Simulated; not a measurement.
The parent structure is CsGeI₃ (space group R3m, No. 160; a = 8.4460 Å, c = 10.8472 Å (hexagonal axes)).

Structures relaxed with r2SCAN, without spin-orbit coupling, earlier PAW set.

Base:

Simulated powder pattern, Co Kα, λ = 1.79026 Å (kinematic, ideal powder, no thermal factors, no anomalous dispersion; the 10 strongest lines at most, above 2 %, up to 2θ = 90°):

```
2θ (°)  I/Imax (%)    hkl
------  ----------  -----
28.67           33  (003)
29.94           82  (021)
34.34          100  (202)
48.53           35  (024)
50.17           35  (220)
57.34           17  (205)
58.80           27  (223)
62.21           18  (042)
81.36           14  (226)
83.87           16  (422)
```

Now apply this change: full substitution Cs → Na, then cell and atoms are relaxed.

Problem. How do the reflections move or split?

Solution. 
Simulated powder pattern, Co Kα, λ = 1.79026 Å (kinematic, ideal powder, no thermal factors, no anomalous dispersion; the 10 strongest lines at most, above 2 %, up to 2θ = 90°):

```tsv
2θ (°)	d (Å)	I/Imax (%)	hkl
16.83	6.117	100	(101)
27.04	3.829	30	(003)
30.11	3.447	73	(021)
34.04	3.058	99	(202)
37.00	2.821	36	(113)
39.37	2.657	25	(211)
46.93	2.248	34	(024)
50.82	2.086	39	(220)
55.00	1.939	20	(205)
58.50	1.832	21	(223)
```

The indices refer to each structure's own conventional cell; one index is shown for lines that coincide.

No phonon test of stability was made. As relaxed here, NaGeI3 is a hypothetical phase, not in the database extracts checked. The base started in Cm and relaxed to R3m at this level.
